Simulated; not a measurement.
A periodic model of amorphous Hf₁₈O₃₉La₂: The frame is taken from the quench, at a set temperature of 300 K (mean kinetic temperature of the stretch 327 K), run with the CHGNet potential and a short-range wall. O atoms were pushed apart under 1.9 Å during the dynamics, to hinder bonds among them. The volume is set by the preparation, not predicted. It is a model cell: composition and starting density were chosen by hand, and all elements were melted together. The stretch lasted under a few ps.

```yaml
crystal:
  lattice:
    - [9.20781, 0.00000, 0.00000]
    - [0.00000, 9.20781, 0.00000]
    - [0.00000, 0.00000, 9.20781]
  atoms:
    - { symbol: Hf, position: [0.05881, 0.29695, 0.99825] }
    - { symbol: Hf, position: [0.78383, 0.80105, 0.33590] }
    - { symbol: Hf, position: [0.49164, 0.54597, 0.37205] }
    - { symbol: Hf, position: [0.24137, 0.76252, 0.85669] }
    - { symbol: Hf, position: [0.93845, 0.94710, 0.96173] }
    - { symbol: Hf, position: [0.37930, 0.19637, 0.49031] }
    - { symbol: Hf, position: [0.44367, 0.13185, 0.83771] }
    - { symbol: Hf, position: [0.89598, 0.45254, 0.44288] }
    - { symbol: Hf, position: [0.04836, 0.08155, 0.32979] }
    - { symbol: Hf, position: [0.75326, 0.11537, 0.51693] }
    - { symbol: Hf, position: [0.81204, 0.61767, 0.00954] }
    - { symbol: Hf, position: [0.76855, 0.32163, 0.81029] }
    - { symbol: Hf, position: [0.98511, 0.83381, 0.63555] }
    - { symbol: Hf, position: [0.39673, 0.43619, 0.99005] }
    - { symbol: Hf, position: [0.21754, 0.44858, 0.66290] }
    - { symbol: Hf, position: [0.52272, 0.85467, 0.07047] }
    - { symbol: Hf, position: [0.13828, 0.65650, 0.19353] }
    - { symbol: Hf, position: [0.33943, 0.86076, 0.39844] }
    - { symbol: O, position: [0.81124, 0.01815, 0.30758] }
    - { symbol: O, position: [0.30641, 0.23238, 0.97622] }
    - { symbol: O, position: [0.17645, 0.46243, 0.07816] }
    - { symbol: O, position: [0.87195, 0.15403, 0.90961] }
    - { symbol: O, position: [0.22942, 0.19005, 0.35036] }
    - { symbol: O, position: [0.89671, 0.26685, 0.32657] }
    - { symbol: O, position: [0.38918, 0.42134, 0.51473] }
    - { symbol: O, position: [0.62689, 0.16064, 0.70298] }
    - { symbol: O, position: [0.79013, 0.53236, 0.81154] }
    - { symbol: O, position: [0.91106, 0.61899, 0.23764] }
    - { symbol: O, position: [0.78333, 0.83991, 0.08050] }
    - { symbol: O, position: [0.35061, 0.55124, 0.80311] }
    - { symbol: O, position: [0.42948, 0.88625, 0.84556] }
    - { symbol: O, position: [0.10886, 0.94444, 0.81495] }
    - { symbol: O, position: [0.57098, 0.32271, 0.91874] }
    - { symbol: O, position: [0.84124, 0.82937, 0.79794] }
    - { symbol: O, position: [0.58719, 0.18233, 0.40281] }
    - { symbol: O, position: [0.47409, 0.72753, 0.51723] }
    - { symbol: O, position: [0.70904, 0.90610, 0.52387] }
    - { symbol: O, position: [0.85802, 0.39786, 0.04913] }
    - { symbol: O, position: [0.11800, 0.85731, 0.31755] }
    - { symbol: O, position: [0.98548, 0.03005, 0.53872] }
    - { symbol: O, position: [0.59169, 0.73329, 0.26641] }
    - { symbol: O, position: [0.46888, 0.41611, 0.18950] }
    - { symbol: O, position: [0.14885, 0.69102, 0.67125] }
    - { symbol: O, position: [0.05494, 0.09143, 0.10970] }
    - { symbol: O, position: [0.33067, 0.72310, 0.05807] }
    - { symbol: O, position: [0.88652, 0.69051, 0.50496] }
    - { symbol: O, position: [0.29568, 0.65205, 0.32390] }
    - { symbol: O, position: [0.29764, 0.24757, 0.69948] }
    - { symbol: O, position: [0.09975, 0.47424, 0.48304] }
    - { symbol: O, position: [0.05070, 0.74204, 0.99151] }
    - { symbol: O, position: [0.84092, 0.31849, 0.60598] }
    - { symbol: O, position: [0.05287, 0.38020, 0.80196] }
    - { symbol: O, position: [0.34841, 0.99669, 0.56026] }
    - { symbol: O, position: [0.42315, 0.96251, 0.23412] }
    - { symbol: O, position: [0.57249, 0.05189, 0.00664] }
    - { symbol: O, position: [0.59396, 0.64699, 0.98004] }
    - { symbol: O, position: [0.69572, 0.48943, 0.37042] }
    - { symbol: La, position: [0.67814, 0.23577, 0.17894] }
    - { symbol: La, position: [0.61855, 0.73997, 0.70204] }
```

Level of theory: PBE, scalar-relativistic without spin-orbit coupling (plane waves to 420 eV, PAW). Sampling: the zone centre alone; Fermi-Dirac width 0.02 eV; no spin polarisation.

Task: What static pressure (without the ions' kinetic part) does the frame have on this sampling and cutoff?

Result: 4.88 GPa

Task: Give the DFT forces beside those of the CHGNet potential, and the mean absolute difference of the components.

Result: 
```csv
atom,Fx,Fy,Fz,Fx CHGNet,Fy CHGNet,Fz CHGNet
Hf1,0.50,-0.74,-0.13,0.34,-0.58,-0.21
Hf2,-0.41,-0.48,-1.34,-0.35,-0.69,-1.16
Hf3,-0.14,0.29,-1.25,-0.26,0.37,-0.95
Hf4,0.08,0.84,0.48,0.13,0.85,0.51
Hf5,0.78,1.42,0.39,1.06,1.49,0.34
Hf6,1.36,0.83,0.21,1.07,0.72,0.24
Hf7,0.59,-1.22,0.47,0.45,-0.96,0.40
Hf8,-0.03,0.52,-0.20,0.05,0.54,-0.28
Hf9,-0.88,0.16,-0.94,-0.76,0.01,-1.06
Hf10,1.23,0.59,0.09,1.04,0.61,0.06
Hf11,-0.24,0.29,0.33,-0.17,0.10,0.41
Hf12,0.54,-1.01,0.27,0.23,-1.12,0.29
Hf13,0.73,0.43,0.21,0.69,0.33,0.23
Hf14,-0.12,0.98,1.44,-0.31,0.88,1.33
Hf15,-1.87,0.78,-0.76,-1.58,0.62,-0.64
Hf16,0.04,-1.56,0.86,0.04,-1.65,0.70
Hf17,-1.40,-0.07,-1.59,-1.09,-0.06,-1.38
Hf18,0.24,-0.96,-0.91,0.14,-1.04,-0.89
O19,0.48,-0.25,-0.82,0.59,-0.23,-0.66
O20,-0.62,0.52,-0.01,-0.41,0.53,-0.12
O21,-0.31,0.67,0.70,-0.25,0.53,0.61
O22,0.17,-0.23,-0.16,0.22,-0.21,-0.10
O23,-0.76,0.08,-0.42,-0.71,-0.14,-0.17
O24,0.85,-0.53,0.36,0.81,-0.49,0.44
O25,0.50,-0.15,0.07,0.60,-0.15,0.10
O26,-0.50,-0.32,-0.27,-0.47,-0.24,-0.42
O27,-0.31,1.51,-0.93,-0.23,1.62,-0.77
O28,0.92,0.43,-0.71,0.93,0.58,-0.82
O29,-0.14,-0.13,0.67,-0.10,-0.36,0.46
O30,0.20,1.21,0.68,0.24,1.11,0.60
O31,-0.22,0.46,-0.34,-0.13,0.31,-0.31
O32,0.19,-0.52,-0.27,0.00,-0.77,-0.19
O33,-0.29,-0.02,-0.45,-0.17,-0.08,-0.31
O34,-0.19,0.17,-0.31,-0.18,0.21,-0.39
O35,-1.30,0.45,0.30,-1.18,0.43,0.49
O36,-0.26,-0.85,0.11,-0.45,-0.59,-0.04
O37,-0.26,-0.91,1.22,-0.15,-0.86,1.35
O38,0.00,0.09,-0.47,0.11,0.08,-0.51
O39,-0.24,1.06,0.30,-0.24,1.07,0.17
O40,-0.39,0.12,0.19,-0.51,0.04,0.22
O41,0.31,0.55,-0.34,0.21,0.79,-0.26
O42,0.48,0.14,0.73,0.37,0.20,0.55
O43,-0.19,0.01,-0.26,-0.12,0.12,-0.02
O44,-0.32,-0.37,-0.67,-0.39,-0.20,-0.57
O45,-1.04,-0.37,0.06,-1.01,-0.03,-0.25
O46,-0.52,-0.28,0.51,-0.59,-0.03,0.51
O47,1.24,-0.77,1.11,1.21,-0.74,1.11
O48,1.08,-1.16,-0.56,1.09,-1.03,-0.58
O49,0.86,-0.26,-0.07,0.73,-0.31,-0.15
O50,-0.36,-0.79,0.78,-0.46,-0.81,0.72
O51,-0.54,-0.57,-0.41,-0.57,-0.63,-0.60
O52,0.36,-0.29,0.41,0.37,-0.38,0.49
O53,0.10,-0.03,0.84,0.15,0.06,0.72
O54,-0.24,-0.14,0.56,-0.20,-0.09,0.54
O55,0.49,1.08,-0.23,0.34,0.97,-0.16
O56,0.89,0.07,-0.08,0.91,-0.03,-0.15
O57,-0.69,-0.31,0.53,-0.66,-0.34,0.50
La58,-0.18,0.03,-1.04,-0.04,0.09,-0.92
La59,-0.25,-0.51,1.07,-0.39,-0.42,0.96
```
(forces in eV/Å)
Mean absolute difference 0.103 eV/Å against an r.m.s. DFT component of 0.66 eV/Å.
